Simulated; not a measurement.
For TaSe2 (P-3m1, No. 164, 3 atoms in the cell; start mp-11324; undistorted form, which takes a superstructure on cooling), LDA (plane waves, PAW) gives:

```
Item                       Result
-------------------  ------------
lattice parameter a       3.405 Å
c axis length             6.099 Å
bulk modulus B0          44.3 GPa
cohesive energy      6.37 eV/atom
```

**Question.** What does PBEsol (plane waves, PAW) give for the same quantities?

**Answer.** 
- lattice constant a: 3.430 Å (increases by 0.7 %)
- lattice parameter c: 6.278 Å (grows by 2.9 %)
- bulk modulus: 28.8 GPa (shrinks by 35 %)
- cohesive energy: 5.81 eV/atom (drops by 0.56 eV/atom)

Changes are worked out from the printed values. Cohesive energies are against spin-polarised free atoms; under LDA the Ta atom was set up with a moment of 5 μB, whereas the real atom's ground state has three unpaired electrons.

Unless a cell is named, each level is at its own relaxed cell (LDA 20.41, PBEsol 21.32 Å³/atom).

Levels without +SOC leave out spin–orbit coupling, which shifts energies and cells of such heavy elements.

Caveats: the bulk modulus is −V dP/dV from two relaxed cells at ±2 % in volume (LDA, PBEsol); the relaxation could not lower the start's symmetry, so the cell can be a saddle point above a distorted one (LDA, PBEsol). The program's density-functional and Hartree–Fock values are scalar-relativistic unless marked +SOC, with PAW data made under PBE.

A start named mp-… is a Materials Project structure, which need not be a measured phase.
